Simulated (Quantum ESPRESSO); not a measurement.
Worked example: self-consistent single point of Hf₂AlSi (Amm2, 4 atoms in the cell) in Quantum ESPRESSO

Method: LDA (PW92), PseudoDojo standard norm-conserving (LDA) pseudopotentials (plane waves; Quantum ESPRESSO).

This input was run:

```fortran
&CONTROL
   calculation = 'scf'
   prefix = 'run'
   outdir = './out'
   pseudo_dir = './'
   tprnfor = .true.
   tstress = .true.
/
&SYSTEM
   ibrav = 0
   nat = 4
   ntyp = 3
   ecutwfc = 60
   occupations = 'smearing'
   smearing = 'marzari-vanderbilt'
   degauss = 0.0073499
/
&ELECTRONS
   conv_thr = 1.0d-10
/
ATOMIC_SPECIES
Hf   178.4900  Hf.upf
Al    26.9815  Al.upf
Si    28.0850  Si.upf
CELL_PARAMETERS {angstrom}
   3.82768000     0.00000000     0.00000000
   0.00000000     1.89008500     5.04267500
   0.00000000    -1.89008500     5.04267500
ATOMIC_POSITIONS {angstrom}
Hf    1.91384000    0.00000000    1.47427646
Hf    0.00000000    0.00000000    8.60613172
Al    1.91384000    0.00000000    4.25258868
Si    0.00000000    0.00000000    5.83770314
K_POINTS {automatic}
8 8 8  0 0 0
```

Output, abridged:

```
     Message from routine setup:
     using ibrav=0 with symmetry is DISCOURAGED, use correct ibrav instead
     G-vector sticks info
     --------------------
     sticks:   dense  smooth     PW     G-vecs:    dense   smooth      PW
     Sum        1405    1405    429                30901    30901    5285

     bravais-lattice index     =            0
     lattice parameter (alat)  =       7.2333  a.u.
     unit-cell volume          =     492.3847 (a.u.)^3
     number of atoms/cell      =            4
     number of atomic types    =            3
     number of electrons       =        31.00
     number of Kohn-Sham states=           20
     kinetic-energy cutoff     =      60.0000  Ry
     charge density cutoff     =     240.0000  Ry
     scf convergence threshold =      1.0E-10
     mixing beta               =       0.7000
     number of iterations used =            8  plain     mixing
     Exchange-correlation= SLA  PW   NOGX NOGC
                           (   1   4   0   0   0   0   0)

     crystal axes: (cart. coord. in units of alat)
               a(1) = (   1.000000   0.000000   0.000000 )
               a(2) = (   0.000000   0.493794   1.317423 )
               a(3) = (   0.000000  -0.493794   1.317423 )

     reciprocal axes: (cart. coord. in units 2 pi/alat)
               b(1) = (  1.000000  0.000000 -0.000000 )
               b(2) = ( -0.000000  1.012568  0.379529 )
               b(3) = (  0.000000 -1.012568  0.379529 )

     ./Hf.upf
     Pseudo is Norm-conserving + core correction, Zval = 12.0
     Using radial grid of 1618 points,  8 beta functions with:

     ./Al.upf
     Pseudo is Norm-conserving + core correction, Zval =  3.0
     Using radial grid of 1854 points,  6 beta functions with:

     ./Si.upf
     Pseudo is Norm-conserving + core correction, Zval =  4.0
     Using radial grid of 1510 points,  6 beta functions with:

     atomic species   valence    mass     pseudopotential
     Hf               12.00   178.49000     Hf( 1.00)
     Al                3.00    26.98150     Al( 1.00)
     Si                4.00    28.08500     Si( 1.00)

      4 Sym. Ops. (no inversion) found

   Cartesian axes

     site n.     atom                  positions (alat units)
         1        Hf     tau(   1) = (   0.5000000   0.0000000   0.3851619  )
         2        Hf     tau(   2) = (   0.0000000   0.0000000   2.2483937  )
         3        Al     tau(   3) = (   0.5000000   0.0000000   1.1110095  )
         4        Si     tau(   4) = (   0.0000000   0.0000000   1.5251283  )

     number of k points=   105  Marzari-Vanderbilt smearing, width (Ry)=  0.0073

     Number of k-points >= 100: set verbosity='high' to print them.

     Dense  grid:    30901 G-vectors     FFT dimensions: (  36,  54,  54)

     Initial potential from superposition of free atoms

     starting charge      30.9943, renormalised to      31.0000

     Self-consistent Calculation

     iteration #  1     ecut=    60.00 Ry     beta= 0.70
     Davidson diagonalization with overlap
     ethr =  1.00E-02,  avg # of iterations =  2.4

     Threshold (ethr) on eigenvalues was too large:
     Diagonalizing with lowered threshold

     Davidson diagonalization with overlap
     ethr =  3.04E-04,  avg # of iterations =  4.3

     total energy              =    -239.18464701 Ry
     estimated scf accuracy    <       0.11115659 Ry

     iteration #  2     ecut=    60.00 Ry     beta= 0.70
     Davidson diagonalization with overlap
     ethr =  3.59E-04,  avg # of iterations =  3.3

     total energy              =    -239.20553374 Ry
     estimated scf accuracy    <       0.06982625 Ry

     iteration #  3     ecut=    60.00 Ry     beta= 0.70
     Davidson diagonalization with overlap
     ethr =  2.25E-04,  avg # of iterations =  2.2

     total energy              =    -239.21980769 Ry
     estimated scf accuracy    <       0.01268975 Ry

   [... 6 blocks of this kind left out ...]

     iteration # 10     ecut=    60.00 Ry     beta= 0.70
     Davidson diagonalization with overlap
     ethr =  4.75E-11,  avg # of iterations =  3.7

     total energy              =    -239.22348486 Ry
     estimated scf accuracy    <          6.1E-10 Ry

     iteration # 11     ecut=    60.00 Ry     beta= 0.70
     Davidson diagonalization with overlap
     ethr =  1.96E-12,  avg # of iterations =  4.3

     End of self-consistent calculation

     Number of k-points >= 100: set verbosity='high' to print the bands.

     the Fermi energy is    12.0780 ev

!    total energy              =    -239.22348486 Ry
     estimated scf accuracy    <          6.3E-11 Ry
     smearing contrib. (-TS)   =       0.00003710 Ry
     internal energy E=F+TS    =    -239.22352195 Ry

     The total energy is F=E-TS. E is the sum of the following terms:
     one-electron contribution =     -48.70065422 Ry
     hartree contribution      =      34.86395108 Ry
     xc contribution           =     -61.99757813 Ry
     ewald contribution        =    -163.38924068 Ry

     convergence has been achieved in  11 iterations

     Forces acting on atoms (cartesian axes, Ry/au):

     atom    1 type  1   force =     0.00000000    0.00000000    0.00107289
     atom    2 type  1   force =     0.00000000    0.00000000   -0.00264276
     atom    3 type  2   force =     0.00000000    0.00000000   -0.00273528
     atom    4 type  3   force =     0.00000000    0.00000000    0.00430515

     Total force =     0.005844     Total SCF correction =     0.000024

          total   stress  (Ry/bohr**3)                   (kbar)     P=      -80.27
  -0.00054207   0.00000000   0.00000000          -79.74        0.00        0.00
   0.00000000  -0.00054550   0.00000000            0.00      -80.25        0.00
   0.00000000   0.00000000  -0.00054938            0.00        0.00      -80.82

   JOB DONE.
```

The run converged in 11 iterations.

The starting cell comes from a database of computed structures (which also holds hypothetical and non-ambient phases and stackings), without a prior relaxation at this level. With a pressure of about -8 GPa the cell is away from its equilibrium volume at this level.

Cost on one core of a shared machine: roughly 4 min.
